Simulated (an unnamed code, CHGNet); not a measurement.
For 1T (CdI2-type) Ta2C, the machine-learned potential CHGNet-r²SCAN (trained on r²SCAN data) gives:

| Quantity | Result |
|---|---|
| lattice constant a | 3.126 Å |
| lattice parameter c | 4.943 Å |

Task: What does r²SCAN+rVV10 in the unnamed code (PAW) give for the same quantities?

Result: 
- lattice constant a: 3.103 Å (shrinks by 0.7 %)
- lattice parameter c: 4.932 Å (falls by 0.2 %)

Changes are worked out from the printed values.

Unless a cell is named, each level is at its own relaxed cell (CHGNet-r²SCAN 13.94, r²SCAN+rVV10 13.71 Å³/atom).

Levels without +SOC leave out spin–orbit coupling, which shifts energies and cells of such heavy elements.

The unnamed code's density-functional and Hartree–Fock values are scalar-relativistic unless marked +SOC, with PAW data made under PBE.

The unnamed code is a quantum-chemistry and plane-wave program.
